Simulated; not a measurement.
Start from Ge in the diamond structure (space group Fd-3m, No. 227; a = 5.761 Å). Axes: x, y, z lie along the cube axes.

All numbers come from PBE (plane waves to 420 eV, PAW, no spin-orbit coupling).

Before the change:

The pressure comes out as 0.0 GPa and the shortest interatomic distance is 249.5 pm.

Perturbation: tensile biaxial strain of 1.70 % in the plane normal to [001], as in epitaxy on a mismatched substrate; the out-of-plane cell vector and the atoms relax.

Q: Predict the new pressure.

A: The pressure (mean of the normal stresses, compression positive) goes from zero to -1.2 GPa.

Q: What does the calculation give for the energy relative to the base after the change?

A: The energy increases by 4.6 meV/atom.

Q: Predict the new shortest interatomic distance.

A: The shortest interatomic distance rises by 1.8 pm (249.5 pm → 251.3 pm).

The mesh was chosen for an insulator and is coarse for the gapless case. Stability against distortions was not tested.

The program is a code for electronic structure.
